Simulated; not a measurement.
Consider ZnCu in the CsCl type structure (space group Pm-3m, No. 221; a = 2.9638 Å). Axes: x, y, z lie along the cube axes.

The values are results of PBE (PAW, no spin-orbit coupling), not measurements.

One thing is altered: a free-standing slab of 3 layers (6 atoms, 2 a layer) is cut normal to [110], with 15 Å of vacuum and the in-plane cell held at bulk.

Q: Predict the new excess energy per area of both faces.

A: The excess energy per area of both faces (slab less bulk energy over the cell's area: twice a surface energy) amounts to 2.2 J/m² (uncertain by up to 0.08 J/m²).

Q: What does the calculation give for the change of the spacing d12 from its bulk value of 2.096 Å after the change?

A: The change of the spacing d12 from its bulk value of 2.096 Å comes out as +1.3 %.

The excess energy carries the mismatch between the slab's and the bulk's meshes. Whether these cells are dynamically stable was not tested. All final runs are without spin polarisation.
